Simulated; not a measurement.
Start from TiC in the rock salt structure (space group Fm-3m, No. 225; a = 4.3331 Å; relaxed with 0.1 eV smearing). Axes: x, y, z lie along the cube axes.

(Cell as relaxed with PBE.)

Levels (PAW): PBE (420 eV, no spin-orbit coupling); PBEsol (420 eV, no spin-orbit coupling).

Each level relaxes its own structure.

| base | PBE | PBEsol |
|---|---|---|
| volume per atom | 10.17 Å³ | 9.89 Å³ |
| lattice parameter a | 433.3 pm | 429.3 pm |
| band gap | zero | zero |

Now apply this change: uniaxial strain ε_zz = −0.52 %, all other strain components held at zero; the atoms relax in the strained cell.

| quantity | PBE | PBEsol |
|---|---|---|
| pressure (mean of the normal stresses, compression positive) | 1.3 GPa | ___ |
| band gap | zero | ___ |
| shortest interatomic distance | 215.5 pm | ___ |

What does PBEsol give?


- pressure (mean of the normal stresses, compression positive), PBEsol: 1.4 GPa
- band gap, PBEsol: zero
- shortest interatomic distance, PBEsol: 213.6 pm

PBE's shortest interatomic distance lies 1.98 pm above PBEsol's (0.9 %); the two agree on the band gap. Neither level is exact; PBEsol is the comparison here, not a measurement.

No phonon test of stability was made. The base started in Pnma and relaxed to Fm-3m at this level. The final runs are not spin-polarised.
